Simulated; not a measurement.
A computed series for CsPbI3: carrier doping

Take CsPbI3 in the cubic perovskite structure (space group Pm-3m, No. 221) as the base.

```
CsPbI3
1.0
    6.39047     0.00000     0.00000
    0.00000     6.39047     0.00000
    0.00000     0.00000     6.39047
Cs Pb I
1 1 3
Direct
  0.00000   0.00000   0.00000
  0.50000   0.50000   0.50000
  0.00000   0.50000   0.50000
  0.50000   0.50000   0.00000
  0.50000   0.00000   0.50000
```

Carriers are added at fixed cell with a uniform background; the Fermi–Dirac width is that of 300 K.

Levels (PAW): PBE (420 eV, no spin-orbit coupling); r2SCAN (500 eV, scalar-relativistic without spin-orbit coupling).

The base cell above is that of PBE; each level relaxes its own structures.

Notes on the quantities. Fermi level from band edge: Fermi level relative to the doped band's edge (positive inside the band; to 0.05 eV).

| case | Fermi level from band edge, PBE | Fermi level from band edge, r2SCAN |
|---|---|---|
| electrons 2.0×10^21 cm⁻³ | +0.55 eV | +0.50 eV |
| electrons 3.0×10^21 cm⁻³ | +0.65 eV | +0.70 eV |
| holes 2.0×10^21 cm⁻³ | +0.65 eV | +0.85 eV |
| holes 3.0×10^21 cm⁻³ | +0.70 eV | +0.90 eV |

The two levels differ by at most about 0.20 eV. Near ties aside, they put the cases in the same order.

Carriers are added with a uniform compensating background; total energy and stress of such cells depend on the potential's zero and are not compared; many-body gap narrowing is missing at this level. Stability against distortions was not tested. Many cubic perovskites are stable only at high temperature; tilts and polar distortions were not tested. This is not the structure that CsPbI3 has at room temperature and ambient pressure.
